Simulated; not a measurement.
The parent structure is Mg₂Sn (space group Fm-3m, No. 225; a = 6.664 Å; relaxed with 0.1 eV smearing).

The values are results of plane-wave PAW DFT at the LDA level (unnamed code 420 eV), no spin-orbit coupling, not measurements.

For the base:

- Pressure: 0.0 GPa
- Band gap: zero

The change: every lattice vector is shortened by 1.50 %; the atoms relax in the strained cell.

**Question.** How does this affect the energy relative to the base?

**Answer.** The energy goes up by 7.7 meV/atom.

**Question.** What happens to the pressure?

**Answer.** The pressure goes from zero to 2.3 GPa.

**Question.** What happens to the band gap?

**Answer.** The band gap is still zero.

Stability against distortions was not tested.
